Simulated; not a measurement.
Start from PbSe in the rock salt structure (space group Fm-3m, No. 225; a = 6.1016 Å). Axes: x, y, z lie along the cube axes.

Structures relaxed with PBEsol, PAW, 420 eV (no SOC).

Base:

Simulated powder pattern, Co Kα, λ = 1.79026 Å (kinematic, ideal powder, no thermal factors, no anomalous dispersion; the 14 strongest lines at most, above 2 %, up to 2θ = 90°):

```json
[
 {"2θ (°)": "29.44", "I/Imax (%)": "36", "hkl": "(111)"},
 {"2θ (°)": "34.12", "I/Imax (%)": "100", "hkl": "(200)"},
 {"2θ (°)": "49.03", "I/Imax (%)": "75", "hkl": "(220)"},
 {"2θ (°)": "58.23", "I/Imax (%)": "19", "hkl": "(311)"},
 {"2θ (°)": "61.09", "I/Imax (%)": "27", "hkl": "(222)"},
 {"2θ (°)": "71.86", "I/Imax (%)": "13", "hkl": "(400)"},
 {"2θ (°)": "79.50", "I/Imax (%)": "8.2", "hkl": "(331)"},
 {"2θ (°)": "82.00", "I/Imax (%)": "37", "hkl": "(420)"}
]
```

Now apply this change: biaxial strain −4.53 %, plane normal [001], relaxed out of plane (Cartesian); in-plane vectors clamped, the third vector and the atoms free.

After the change:

Simulated powder pattern, Co Kα, λ = 1.79026 Å (kinematic, ideal powder, no thermal factors, no anomalous dispersion; the 14 strongest lines at most, above 2 %, up to 2θ = 90°):

```
2θ (°)  I/Imax (%)    hkl
------  ----------  -----
30.33           57  (111)
33.86           58  (002)
35.80          100  (200)
50.10           80  (202)
51.52           37  (220)
58.40           10  (113)
60.97           19  (311)
63.09           41  (222)
71.24          7.4  (004)
75.85           13  (400)
81.60          8.8  (313)
82.37           21  (204)
85.71           19  (402)
86.82           19  (420)
```

The indices refer to the base's conventional cell; one index is shown for lines that coincide. The space group is now I4/mmm (No. 139).

No phonon test of stability was made.
